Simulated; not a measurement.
**One base run on LiH (Fm-3m, 2 atoms in the cell) and variants with one or two settings moved**

```
CELL_PARAMETERS angstrom
      0.00000     2.04919     2.04919
      2.04919     0.00000     2.04919
      2.04919     2.04919     0.00000
ATOMIC_POSITIONS crystal
  Li 0.00000 0.00000 0.00000
  H  0.50000 0.50000 0.50000
```

Base run A: HSE06, PAW files made with PBE, self-consistent single point.

Its settings: basis.ecutwfc = 420 eV; kpoints.mp_grid.grid = 9 9 9; hamiltonian.xc = hse06; hamiltonian.pseudopotentials = {kind: paw} (the program's default PAW files); scf.occupations.method = fixed.

The starting cell comes from a database of computed structures (which also holds hypothetical and non-ambient phases and stackings), without a prior relaxation at this level. Its lattice was rescaled by a random factor within 2.5 % of one. The program's pressure includes its estimate of the finite-basis (Pulay) stress. Another mesh or the band path of this cell gives a smaller gap, so this value is not converged in the mesh.

ΔF is the free energy per atom less that of run A. A dash stands where there is no value to compare (another energy zero or no entropy term, no result, no spin, no clean gap, or a mesh too coarse for one). Absolute energies have different zeros for different potentials, functionals, Hubbard and dispersion terms and are not compared across them.

Neither the 9 9 9 mesh nor the shifted 8 8 8 mesh holds the X point, where LiH has its band edges. All gaps in the table are therefore too large for their functional, and the change from A to D is one of sampling alone.

Runs:
- B: hamiltonian.xc: hse06 → pbe [PBE]
- C: hamiltonian.xc: hse06 → pbe0 [PBE0]
- D: kpoints.mp_grid.grid: 9 9 9 → 8 8 8; kpoints.mp_grid.shift: default → 0.5 0.5 0.5
- E: scf.convergence.dr2_threshold: default (1e-07 eV) → 1e-12 eV
- F: scf.mixing.algorithm: default (the program chose MSR1) → broyden; scf.mixing.beta: default → 0.05
- G: scf.mixing.algorithm: default (the program chose MSR1) → broyden; scf.mixing.ndim: default → 4

```tsv
run	ΔF (meV/atom)	pressure (GPa)	gap on the mesh (eV)	k-points
A	0.00	-2.68	4.299	35
B	–	-2.18	3.306	35
C	–	-2.60	4.992	35
D	-0.02	-2.68	4.540	60
E	0.00	-2.68	4.299	35
F	0.00	-2.67	4.299	35
G	0.00	-2.68	4.299	35
```

Run B against A: The pressure goes from -2.68 to -2.18 GPa and the gap on the mesh goes from 4.299 to 3.306 eV.

Run D against A: The free energy is nearly the same (within 1 meV/atom), the pressure stays at -2.68 GPa and the gap on the mesh goes from 4.299 to 4.540 eV.

Run C against A: The pressure moves little (-2.68 to -2.60 GPa) and the gap on the mesh goes from 4.299 to 4.992 eV.

Keys are those of the program.
